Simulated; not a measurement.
Te interstitial in zinc-blende CdTe

All values below come from PBE, PAW (plane waves to 420 eV). Details: 216-site cell; Γ-point k-points; start: void with 4Cd nearest; host gap 0.58 eV; charged states image-corrected; no spin–orbit coupling; energies good to tenths of an eV; flagged in the runs: a strain field that reaches the edge of the cell, zone-centre sampling.

Neighbours after relaxation, in Å: of the Te atom: Te 2.78, Cd 2.80, Cd 2.89.

These distances are for the cell with charge −2, whose carriers are not clearly localised, so they need not be those of a true −2 defect. No formation energy is given.

In at least one state atoms left their starting sites on relaxation (a large move, or an atom on the emptied site), so the name describes the start.

The name describes the start; the neighbours show where the atoms ended.

```tsv
charge	moment (μB)	largest move off a lattice site (Å)	image correction with alignment (eV)
−2†	not spin-polarised	1.48	0.09
```

† Not settled in this cell, so no level is given: charge −2: carriers not clearly localised.

No other site or start that was run ended lower by more than 0.1 eV.

No usable result was obtained for charge +1, 0, −1.

Flagged in the runs: a strain field that reaches the edge of the cell, zone-centre sampling.
